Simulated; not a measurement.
```yaml
crystal:
  lattice:
    - [25.50000, 0.00000, 0.00000]
    - [0.00000, 24.00000, 0.00000]
    - [0.00000, 0.00000, 2.67865]
  atoms:
    - { symbol: Ru, position: [0.22858, 0.50000, 0.50000] }
    - { symbol: Ru, position: [0.28657, 0.41172, 0.50000] }
    - { symbol: Ru, position: [0.28657, 0.58828, 0.50000] }
    - { symbol: Ru, position: [0.31847, 0.32507, 0.00000] }
    - { symbol: Ru, position: [0.31624, 0.50000, 0.00000] }
    - { symbol: Ru, position: [0.31847, 0.67493, 0.00000] }
    - { symbol: Ru, position: [0.37637, 0.40942, 0.00000] }
    - { symbol: Ru, position: [0.37637, 0.59058, 0.00000] }
    - { symbol: Ru, position: [0.40631, 0.32142, 0.50000] }
    - { symbol: Ru, position: [0.40867, 0.50000, 0.50000] }
    - { symbol: Ru, position: [0.40631, 0.67858, 0.50000] }
    - { symbol: Ru, position: [0.47177, 0.23686, 0.50000] }
    - { symbol: Ru, position: [0.46906, 0.41039, 0.50000] }
    - { symbol: Ru, position: [0.46906, 0.58961, 0.50000] }
    - { symbol: Ru, position: [0.47177, 0.76314, 0.50000] }
    - { symbol: Ru, position: [0.49914, 0.32217, 0.00000] }
    - { symbol: Ru, position: [0.49997, 0.50000, 0.00000] }
    - { symbol: Ru, position: [0.49914, 0.67783, 0.00000] }
    - { symbol: Ru, position: [0.55747, 0.23694, 0.00000] }
    - { symbol: Ru, position: [0.56150, 0.41052, 0.00000] }
    - { symbol: Ru, position: [0.56150, 0.58948, 0.00000] }
    - { symbol: Ru, position: [0.55747, 0.76306, 0.00000] }
    - { symbol: Ru, position: [0.59453, 0.32066, 0.50000] }
    - { symbol: Ru, position: [0.59240, 0.50000, 0.50000] }
    - { symbol: Ru, position: [0.59453, 0.67934, 0.50000] }
    - { symbol: Ru, position: [0.65375, 0.41029, 0.50000] }
    - { symbol: Ru, position: [0.65375, 0.58971, 0.50000] }
    - { symbol: Ru, position: [0.68186, 0.32384, 0.00000] }
    - { symbol: Ru, position: [0.68555, 0.50000, 0.00000] }
    - { symbol: Ru, position: [0.68186, 0.67616, 0.00000] }
    - { symbol: Ru, position: [0.74285, 0.41314, 0.00000] }
    - { symbol: Ru, position: [0.74285, 0.58686, 0.00000] }
    - { symbol: Ru, position: [0.77565, 0.50000, 0.50000] }
```

The numbers are results of PBE (plane waves to 420 eV, PAW), not measurements. Mesh 1×1×24. No spin polarisation, so a magnetic state wasn't tested. One-dimensional cell, images about 11 Å apart. A model structure. Only distortions within the start's symmetry and period were free. Buckling under compression is shut out by symmetry and the short period.

### Question
Say what this body is, and give its properties.

### Answer
Bare Ru wire along [11-20], 33 atoms a period. An idealised model, cut from the bulk lattice.
```
Item                                                           Result
-----------------------------------------------  --------------------
largest distance between nuclei across the axis               13.95 Å
energy over the bulk Ru                                 +741 meV/atom
PBE gap                                          none (under 0.01 eV)
axial stiffness dF/dε                                          746 nN
```
